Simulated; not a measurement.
The structure below was relaxed with PBEsol (PAW; 420 eV plane waves; no spin-orbit coupling).

```
CELL_PARAMETERS angstrom
      5.48028     0.00000     0.00000
     -2.74014     4.74606     0.00000
      0.00000     0.00000     7.17467
ATOMIC_POSITIONS crystal
  Ba 0.33333 0.66667 0.25000
  Ba 0.66667 0.33333 0.75000
  Br 0.00000 0.00000 0.50000
  Br 0.00000 0.00000 0.00000
  Br 0.66667 0.33333 0.25000
  Br 0.33333 0.66667 0.75000
```

Q: Find the space group and the Wyckoff positions.

A: Space group P6₃/mmc (No. 194); a = 5.4803 Å, b = 5.4803 Å, c = 7.1747 Å, α = 90.00°, β = 90.00°, γ = 120.00°

| atom | site | symmetry | x | y | z |
|---|---|---|---|---|---|
| Ba | 2c | -6m2 | 0.3333 | 0.6667 | 0.2500 |
| Br | 2a | -3m. | 0.0000 | 0.0000 | 0.0000 |
| Br | 2d | -6m2 | 0.6667 | 0.3333 | 0.2500 |

Q: Describe the coordination.

A: The crystal has 6 atoms in its conventional cell. Conventional cell: a = 5.4803 Å, b = 5.4803 Å, c = 7.1747 Å, α = 90.00°, β = 90.00°, γ = 120.00°. Ba is surrounded by 3 Br at 3.164 Å and 8 Br at 3.587–3.637 Å. Br1 is coordinated by 6 Ba at 3.637 Å (octahedral). Br2 is surrounded by 3 Ba at 3.164 Å and 2 Ba at 3.587 Å (trigonal bipyramidal). (Neighbours: up to the widest gap in distance over summed covalent radii, below 1.35, at either atom; cation-cation and far metal-metal contacts left out.)

Gaps are read on the SCF mesh and a high-symmetry path. No phonon test of stability was made. The cell was made from BaF2 by this change: F → Br; the result is a hypothetical phase, not in the database extracts checked.
